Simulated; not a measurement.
Start of a relaxation of (Y,La)N alloy cell LaY7N8 (hypothetical: YN and LaN are rocksalt). It was built as wurtzite, but preparation with a machine-learned potential left it in nearly flat layers, with metal and N at the same height, as in layered hexagonal BN:

```
CELL_PARAMETERS angstrom
      8.11274     0.00000     0.00000
      0.00000     7.03117     0.00015
      0.00000    -0.00005     5.01537
ATOMIC_POSITIONS crystal
  Y  0.00000 0.32386 0.93802
  Y  0.50000 0.33638 0.93929
  Y  0.25434 0.83684 0.93776
  Y  0.74566 0.83684 0.93776
  Y  0.25412 0.16680 0.43736
  Y  0.74588 0.16680 0.43736
  Y  0.50000 0.66817 0.43741
  La 0.00000 0.66342 0.43842
  N  0.00000 0.31234 0.43786
  N  0.50000 0.33723 0.43782
  N  0.26250 0.84205 0.43812
  N  0.73750 0.84205 0.43812
  N  0.25247 0.16717 0.93837
  N  0.74753 0.16717 0.93837
  N  0.50000 0.66763 0.93834
  N  0.00000 0.66526 0.93763
```

Computed with PBE (plane waves to 420 eV, PAW). No spin–orbit coupling. Its k-point mesh 3×4×4, Fermi–Dirac width 0.01 eV.

Held fixed: nothing of the cell; free forces relaxed under 0.03 eV/Å.

Q: What does it relax into, and how much energy is released?

A: The energy falls by 0.017 eV, and the end has space group Pmm2.

```
CELL_PARAMETERS angstrom
      8.13206     0.00000     0.00000
      0.00000     7.04019     0.00017
      0.00000    -0.00003     4.97925
ATOMIC_POSITIONS crystal
  Y  0.00000 0.32219 0.93778
  Y  0.50000 0.33683 0.93787
  Y  0.25534 0.83712 0.93777
  Y  0.74466 0.83712 0.93777
  Y  0.25470 0.16654 0.43790
  Y  0.74530 0.16654 0.43790
  Y  0.50000 0.66889 0.43790
  La 0.00000 0.66468 0.43786
  N  0.00000 0.31329 0.43829
  N  0.50000 0.33772 0.43817
  N  0.26114 0.84086 0.43832
  N  0.73886 0.84086 0.43832
  N  0.25280 0.16700 0.93807
  N  0.74720 0.16700 0.93807
  N  0.50000 0.66841 0.93807
  N  0.00000 0.66496 0.93794
```
